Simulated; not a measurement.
K, pressure series

The parent structure is K in the bcc (W type) structure (space group Im-3m, No. 229).

```cif
data_K
_chemical_formula_sum 'K1'
_space_group_name_H-M_alt 'P 1'
_space_group_IT_number 1
_cell_length_a 4.62824
_cell_length_b 4.62824
_cell_length_c 4.62824
_cell_angle_alpha 109.471
_cell_angle_beta 109.471
_cell_angle_gamma 109.471
loop_
_space_group_symop_operation_xyz
  'x, y, z'
loop_
_atom_site_label
_atom_site_type_symbol
_atom_site_fract_x
_atom_site_fract_y
_atom_site_fract_z
_atom_site_occupancy
K1 K 0.00000 0.00000 0.00000 1
```

Cell and atoms are relaxed at each pressure.

The values are results of r2SCAN (plane waves to 500 eV, PAW, no spin-orbit coupling), earlier PAW set, not measurements.

Notes on the quantities. enthalpy: H = E + PV relative to the base's energy.

```
case                   enthalpy  lattice parameter a
----------------  -------------  -------------------
base                          –              5.344 Å
pressure 0.3 GPa  +0.14 eV/atom              5.216 Å
pressure 0.7 GPa  +0.31 eV/atom           (withheld)
pressure 1.5 GPa  +0.62 eV/atom              4.895 Å
pressure 3 GPa    +1.12 eV/atom              4.667 Å
pressure 5 GPa    +1.72 eV/atom              4.470 Å
pressure 7.5 GPa  +2.37 eV/atom              4.300 Å
pressure 10 GPa   +2.97 eV/atom              4.172 Å
```

### Question
Fill in the withheld entries from the trend.

### Answer

- pressure 0.7 GPa, lattice parameter a: 5.083 Å

Load acts through the strain it causes; cell and atoms are relaxed under it. No phonon test of stability was made. Competing high-pressure phases were not computed.

The program is a code for electronic structure.
